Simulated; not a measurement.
InN (zinc blende; a metastable form), cell In32N32, with the crystal as the starting point [in the run: it stayed crystalline; mean temperature 713 K (target 680 K)]; MD at a mean temperature of 713 K and a mean pressure of -0.2 GPa, 2.6 ps sampled (in preparation the cell's shape was held), k-points: Γ only, no spin polarisation or spin-orbit coupling.

Prepared at the same level. Nuclei are classical, so zero-point motion is missing. On the run's last frame a denser k-mesh moved the forces by 0.033 eV/Å rms, the static pressure by -0.50 GPa and the free energy by -20 meV/atom, which is about how far such values are converged. Warnings of the run: stress scf threshold loose, symmetry auto disabled.

Question: Give the first peak of g(In-In); first peak of g(N-N); coordination of N (bonds up to In-N 3.14 Å) at the level PBE.

Answer: 
The first peak of g(In-In) is 3.59 Å, height 7.4 and the first peak of g(N-N) is 3.59 Å, height 7.2. The coordination of N (bonds up to In-N 3.14 Å) is 4.00 (4-fold 100 %).
